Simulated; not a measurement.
Worked example: self-consistent single point of SiNi (R3, 8 atoms in the cell) in the unnamed code.

Level of theory: LDA (PW92), default PAW files made with PBE (plane waves; the unnamed code).

```
CELL_PARAMETERS angstrom
      4.52621     0.00000     0.00000
      0.00000     4.52621     0.00000
      0.00000     0.00000     4.52621
ATOMIC_POSITIONS crystal
  Si 0.65317 0.15317 0.34683
  Si 0.85321 0.85321 0.85321
  Si 0.15317 0.34683 0.65317
  Si 0.34683 0.65317 0.15317
  Ni 0.35050 0.85050 0.64950
  Ni 0.14950 0.14950 0.14950
  Ni 0.85050 0.64950 0.35050
  Ni 0.64950 0.35050 0.85050
```

Reference input (self-consistent single point, DFT, LDA (PW92), plane waves, default PAW files made with PBE): basis.ecutwfc = 420 eV; kpoints.mp_grid.grid = 7 7 7; hamiltonian.xc = lda; hamiltonian.pseudopotentials = {kind: paw} (the program's default PAW files); scf.occupations.method = gaussian; scf.occupations.width = 0.1 eV. This run's input differs from it in these lines:

Unnamed-code input:
```diff
@@ -18,3 +18,3 @@
 kpoints:
-  mp_grid: { grid: [7, 7, 7] }
+  mp_grid: { grid: [12, 12, 12] }
 hamiltonian:
@@ -23,3 +23,3 @@
 scf:
-  occupations: { method: gaussian, width: 0.1 }
+  occupations: { method: fermi_dirac, width: 1.0 }
 output:
```

Output, abridged:

```
SCF iter   1: F=—  HF=-25538.618994 eV  |F-HF|=—  |Δ(HF+E_count)|=         —  Δρ=6.10e-2  dr2=2.73e0  ethr=1.77e-3  ⟨swp⟩=6.5  Hψ=86102  notcnv=0
all-band conjugate gradients solve this SCF's bands
preconditioner: auto → Kerker (q_TF=auto, 2.705 Å⁻¹)
SCF iter   2: F=—  HF=-25538.360465 eV  |F-HF|=—  |Δ(HF+E_count)|=   2.59e-1  Δρ=2.58e-2  dr2=6.31e-1  ethr=1.77e-3  ⟨swp⟩=1.0  Hψ=24108  notcnv=0
   [... lines left out ...]
SCF iter   5: F=—  HF=-25538.261896 eV  |F-HF|=—  |Δ(HF+E_count)|=   3.20e-4  Δρ=2.50e-4  dr2=5.92e-5  ethr=1.53e-6  ⟨swp⟩=2.5  Hψ=32916  notcnv=0
SCF iter   6: F=—  HF=-25538.261921 eV  |F-HF|=—  |Δ(HF+E_count)|=   2.51e-5  Δρ=4.73e-5  dr2=1.99e-6  ethr=6.73e-8  ⟨swp⟩=2.4  Hψ=33739  notcnv=0
SCF iter   7: F=—  HF=-25538.261920 eV  |F-HF|=—  |Δ(HF+E_count)|=   5.30e-7  Δρ=1.80e-5  dr2=2.08e-7  ethr=2.26e-9  ⟨swp⟩=2.2  Hψ=37729  notcnv=0
SCF iter   8: F=-25538.261920 eV  HF=-25538.261920 eV  |F-HF|=2.75e-8  |Δ(HF+E_count)|=   3.88e-8  Δρ=6.47e-6  dr2=3.05e-8  ethr=1.14e-10  ⟨swp⟩=6.1  Hψ=70021  notcnv=0
SCF 1 converged in 8 iterations: F = -25538.261920 eV  dr2 = 3.05e-8
Free energy (F): -25538.261920 eV
Internal energy: -25524.128387 eV  (E = F + TS)
E sigma→0 (E₀):  -25531.195153 eV
Entropy (-TS):   -14.133533 eV (-1766.692 meV/atom)
Fermi energy:    15.807671 eV
--- Forces (eV/Å), atoms counted from 1 ---
  atom   1  Si     0.03188042     0.05536372    -0.00509497
  atom   2  Si    -0.31309344    -0.31309344    -0.31309344
  atom   3  Si     0.05536372    -0.00509497     0.03188042
  atom   4  Si    -0.00509497     0.03188042     0.05536372
  atom   5  Ni     0.11837531    -0.00363346     0.00899070
  atom   6  Ni     0.10721663     0.10721663     0.10721663
  atom   7  Ni    -0.00363346     0.00899070     0.11837531
  atom   8  Ni     0.00899070     0.11837531    -0.00363346
--- Stress (GPa, compression-positive) ---
        5.398202       0.088697       0.088697
        0.088697       5.398202       0.088697
        0.088697       0.088697       5.398202
  P = ⅓ Tr σ = 5.3982 GPa (53.982 kbar)
  The stress holds the Pulay correction. Without it, at fixed plane waves, as pw.x and ABINIT print it: P = 5.3160 GPa
```

The run converged in 8 iterations. Against the reference run the free energy falls by 793 meV/atom, the pressure goes from -11.69 to 5.40 GPa and the largest force moves little (0.549 to 0.542 eV/Å).

The starting cell comes from a database of computed structures (which also holds hypothetical and non-ambient phases and stackings), without a prior relaxation at this level. Its lattice was rescaled by up to half a per cent. One atom was moved a little off its site on purpose. Spin polarisation is off. The positive pressure comes from the very wide Fermi–Dirac smearing (1.0 eV), which acts as a very hot electron gas, and doesn't show a compressed cell: at the reference's narrow smearing the pressure is -11.69 GPa, so the cell is larger than its equilibrium volume in LDA. The fall in free energy likewise comes mostly from the entropy term -TS and says nothing about stability. The unnamed code's pressure includes its estimate of the finite-basis (Pulay) stress.

Cost on one core of a shared machine: roughly 3 min.
